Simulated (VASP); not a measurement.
**La2O3: transverse stress against strain**

La2O3 (a-type, P-3m1, 16.605 Å³/atom and stress up to 0.18 GPa in the relaxed cell, c along z) under an equal strain ε along x and y, with z held. PBE in VASP (plane waves, PAW), 600 eV, 10×10×6 Γ-centred mesh, Gaussian smearing 0.05 eV; ions are relaxed, or left where forces stay under 0.02 eV/Å, within the symmetry of each cell. Stress is positive for a compressed cell.

Here s stands for strain and y for stress zz.

| strain (%) | stress zz (GPa) |
|---|---|
| -3.00 | ? |
| -1.50 | 2.37 |
| -1.00 | 1.49 |
| 0.00 | -0.18 |
| 1.00 | -1.62 |
| 1.50 | -2.30 |

Question: Fit y against s with a straight line, and predict the withheld value at s = -3.00.

Answer: Means: s 0, y -0.048. About the means, the sum of products is -10.115 and the sum of squares of s is 6.5000; the slope is their ratio. Least squares gives y = -0.048 - 1.5562·s. Residuals (row less fit): 0.084, -0.018, -0.132, -0.016, 0.082; standard error 0.103 (degrees of freedom: 3). The slope gives the elastic constant 2C13 = 156 ± 4 GPa (± standard error of the fit, which holds the terms cut off). At the withheld row, y = -0.048 - 1.5562 × (-3.0) = 4.621 GPa. The calculation gives 5.32 GPa, 0.699 GPa above the prediction (9.2 % of the range of y in the table). The row lies outside the fitted rows, so this is an extrapolation. From the scatter of the fitted rows alone, a prediction at this place has a standard error of 0.165 GPa, so the miss is 4.2 times that.

A polynomial of degree 2 through the 10 other runs of the series gives 5.30 there, so most of the miss is curvature that the fit leaves out. Rows are the converged runs of the series near zero and its far end, less any whose ions stayed unrelaxed beside relaxed ones; series whose fitted rows scatter by over a few per cent of the range, as at a crossing or softening among them, aren't shown in this form. Most that stay on the fit to the last digits aren't either.
